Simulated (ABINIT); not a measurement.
## Sensitivity of a calculation on TaSi₂ (P6_222, 9 atoms in the cell) to its settings

```yaml
crystal:
  lattice:
    - [4.67898, 0.00000, 0.00000]
    - [-2.33949, 4.05212, 0.00000]
    - [0.00000, 0.00000, 6.39881]
  atoms:
    - { symbol: Ta, position: [0.00000, 0.50000, 0.16667] }
    - { symbol: Ta, position: [0.50000, 0.00000, 0.50000] }
    - { symbol: Ta, position: [0.50000, 0.50000, 0.83333] }
    - { symbol: Si, position: [0.84139, 0.68277, 0.50000] }
    - { symbol: Si, position: [0.15862, 0.84139, 0.83333] }
    - { symbol: Si, position: [0.31723, 0.15862, 0.16667] }
    - { symbol: Si, position: [0.15862, 0.31723, 0.50000] }
    - { symbol: Si, position: [0.84139, 0.15862, 0.83333] }
    - { symbol: Si, position: [0.68277, 0.84139, 0.16667] }
```

Base run A: LDA (PW92), PAW (JTH v2.0 LDA PAW) run with ABINIT, self-consistent single point.

Its settings: pseudos = [Ta.LDA_PW-JTH.xml, Si.LDA_PW-JTH.xml]; ecut = 40 Ry; pawecutdg = 80 Ry; pawxcdev = 0; ixc = 7; occopt = 7; tsmear = 0.00734986 Ha; ngkpt = 5 5 3; nshiftk = 1; shiftk = 0 0 0; potentials = JTH v2.0 LDA PAW; nband = 41; kptopt = 1; nstep = 100; tolvrs = 1e-10.

The starting cell comes from a database of computed structures (which also holds hypothetical and non-ambient phases and stackings), without a prior relaxation at this level. Its lattice was rescaled by a random factor within 2.5 % of one. Spin polarisation is off. In the base run, with a pressure of about 9 GPa the cell is away from its equilibrium volume at this level.

ΔF is the free energy per atom less that of run A. A dash stands where there is no value to compare (another energy zero or no entropy term, no result, no spin, no clean gap, or a mesh too coarse for one). Absolute energies have different zeros for different potentials, functionals, Hubbard and dispersion terms and are not compared across them.

Run A gave: pressure (GPa) 9.22; largest force (eV/Å) 0.076; k-points 10.

Runs:
- B: nband: 41 → 40
- C: tsmear: 0.00734986 Ha → 0.0110248 Ha
- D: pseudos: [Ta.LDA_PW-JTH.xml, Si.LDA_PW-JTH.xml] → [Ta.GGA_PBE-JTH.xml, Si.GGA_PBE-JTH.xml]; ixc: 7 → -116133; potentials: JTH v2.0 LDA PAW → JTH v2.0 PBE PAW [PBEsol]
- E: ecut: 40 Ry → 80 Ry; pawecutdg: 80 Ry → 160 Ry
- F: shiftk: 0 0 0 → 0.5 0.5 0.5; chksymbreak: default → 0 (the shifted mesh breaks the hexagonal symmetry)
- G: tsmear: 0.00734986 Ha → 0.00110248 Ha; ngkpt: 5 5 3 → 7 7 4
- H: ecut: 40 Ry → default (10 Ha, taken from the PAW files)
- I: nline: default → 2
- J: pawecutdg: 80 Ry → 40 Ry
- K: diemix: default → 0.4

Question: What does run F change against A?

Answer: The free energy goes down by 9.3 meV/atom, the pressure stays near 9.12 GPa while the zz stress (positive for compression) goes from 11.28 to 12.41 GPa and the largest force goes from 0.076 to 0.085 eV/Å.

| run | ΔF (meV/atom) | pressure (GPa) | largest force (eV/Å) | k-points |
|---|---|---|---|---|
| A | 0.00 | 9.22 | 0.076 | 10 |
| B | 0.00 | 9.22 | 0.076 | 10 |
| C | -4.7 | 9.26 | 0.104 | 10 |
| D | – | 13.51 | 0.064 | 10 |
| E | -7.8 | 9.38 | 0.076 | 10 |
| F | -9.3 | 9.12 | 0.085 | 18 |
| G | -2.4 | 9.09 | 0.104 | 24 |
| H | 76.0 | 7.84 | 0.075 | 10 |
| I | 0.00 | 9.22 | 0.076 | 10 |
| J | 0.34 | 9.22 | 0.076 | 10 |
| K | 0.00 | 9.22 | 0.076 | 10 |
